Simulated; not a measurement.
Start from a 16-atom supercell of AlN in the wurtzite structure (space group P6_3mc, No. 186; a = 3.1066 Å, c = 4.9780 Å) at its relaxed geometry.

Level of theory: r2SCAN (plane waves to 500 eV, PAW, spin-orbit coupling left out), earlier PAW set.

For the base:

The pressure comes out as 0.0 GPa.

One thing is altered: a neutral Al interstitial (started 1.98 Å from the nearest host atom), atoms relaxed at fixed cell, starting from a slightly rattled geometry.

Problem. Estimate the effect on the final site of the added atom.

Solution. The final site of the added atom is 3 N at 1.88 Å.

Problem. How does this affect the pressure?

Solution. The pressure goes from zero to 25.1 GPa.

In so small a cell the defect repeats every few ångströms: this is an ordered compound, not a dilute defect. The defect cell is spin-polarised and ends with 1.0 μB.

The program is a first-principles code.
